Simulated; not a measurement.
## A computed series for Ca: response to strain

The parent structure is Ca in the fcc (Cu type) structure (space group Fm-3m, No. 225; a = 5.5265 Å; relaxed with 0.1 eV smearing). Axes: x, y, z lie along the cube axes.

Strains are applied to the cell and any free atomic positions relax; under biaxial strain the out-of-plane vector relaxes too.

All numbers come from DFT with PBE, PAW potentials and a 420 eV plane-wave cutoff, spin-orbit coupling left out.

Notes on the quantities. energy relative to the base: free energy F; pressure: mean of the normal stresses, compression positive.

| variant | out-of-plane strain | energy relative to the base | pressure |
|---|---|---|---|
| base | – | 0 meV/atom | 0.0 GPa |
| biaxial strain −1.67 %, plane normal [111], relaxed out of plane | +0.59 % | +3.3 meV/atom | 0.5 GPa |
| biaxial strain −1.25 %, plane normal [111], relaxed out of plane | +0.45 % | +1.9 meV/atom | 0.4 GPa |
| biaxial strain −0.83 %, plane normal [111], relaxed out of plane | +0.31 % | +0.8 meV/atom | 0.3 GPa |
| biaxial strain −0.42 %, plane normal [111], relaxed out of plane | +0.19 % | +0.2 meV/atom | 0.1 GPa |
| biaxial strain +0.42 %, plane normal [111], relaxed out of plane | -0.13 % | +0.2 meV/atom | -0.1 GPa |
| biaxial strain +0.83 %, plane normal [111], relaxed out of plane | -0.29 % | +0.7 meV/atom | -0.2 GPa |
| biaxial strain +1.25 %, plane normal [111], relaxed out of plane | -0.45 % | +1.7 meV/atom | -0.3 GPa |
| biaxial strain +1.67 %, plane normal [111], relaxed out of plane | -0.62 % | +3.0 meV/atom | -0.4 GPa |
| biaxial strain +2.08 %, plane normal [111], relaxed out of plane | -0.78 % | +4.6 meV/atom | -0.5 GPa |

Whether these cells are dynamically stable was not tested.
